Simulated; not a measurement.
Terminations of the (111) surface of silicon (Si plane on top), measured from the surface 'F on every top atom'. Atoms come from or go to: Bi: rhombohedral Bi, Br: ½ Br2(g), F: ½ F2(g), Ge: germanium, H: ½ H2(g), S: ⅛ S8(g), Sb: rhombohedral Sb, Si: silicon. ΔE is the energy of forming the row's surface from that one (negative: more stable at these reservoirs); the vacuum level's shift is aligned on the shared bottom. No zero-point or thermal terms. These are constructed structures in small cells; real faces may alloy, dewet or reconstruct in larger ones, and not all known structures of the face are among them. Slabs of about 13 Å with all that they carry, Fermi-Dirac smearing of 0.025 eV. Bottom of the slabs: F caps. Relaxed from the named starts with such symmetry as they have, on meshes of like density; energies extrapolated to zero smearing; no spin-orbit coupling, no U. Spin-polarised runs, if any, are marked in brackets, and their order is one that fits the cell; the others ran without spin. Where a second, spin-polarised start was run, the lower counts. A dash marks a value that is undefined for that row (no clear gap, or no work function of a gapped slab) or was not read reliably on its mesh.

All values below come from PBE (plane waves to 420 eV, PAW).

```tsv
surface	atoms added per 1x1	ΔE per 1x1 (eV)	shift of the vacuum level (eV)	work function (eV)
2x2 Si adatom at T4	-1 F, +0.25 Si	4.51	-1.77	–
Br on every top atom	+1 Br, -1 F	(withheld)	-1.21	–
(√3x√3)R30° Si adatom at H3 [spin start, no net moment]	-1 F, +0.333 Si	(withheld)	-1.93	4.16
F on every top atom	none	0.00	0.00	–
(√3x√3)R30° Si adatom at T4 [spin, 0.5 μB a cell]	-1 F, +0.333 Si	(withheld)	-1.81	4.31
2x2 Si vacancy [spin, 0.6 μB a cell]	-1 F, -0.25 Si	4.83	-2.19	4.14
full Si adlayer on top sites [spin start, no net moment]	-1 F, +1 Si	5.73	-1.16	–
(√3x√3)R30° Ge adatom at H3 [spin, 0.4 μB a cell]	-1 F, +0.333 Ge	(withheld)	-1.98	4.31
Si trimer, 2x2	-1 F, +0.75 Si	(withheld)	-1.64	4.88
SH on every top atom	-1 F, +1 H, +1 S	2.92	-1.56	–
full Sb adlayer on top sites [spin start, no net moment]	-1 F, +1 Sb	4.09	-2.12	–
(√3x√3)R30° Bi adatom at T4	+0.333 Bi, -1 F	4.15	-2.69	–
```

Some entries are withheld; supply them.


- Br on every top atom, ΔE per 1x1 (eV): 2.49
- (√3x√3)R30° Si adatom at H3 [spin start, no net moment], ΔE per 1x1 (eV): 4.71
- (√3x√3)R30° Si adatom at T4 [spin, 0.5 μB a cell], ΔE per 1x1 (eV): 4.50
- (√3x√3)R30° Ge adatom at H3 [spin, 0.4 μB a cell], ΔE per 1x1 (eV): 4.56
- Si trimer, 2x2, ΔE per 1x1 (eV): 4.99
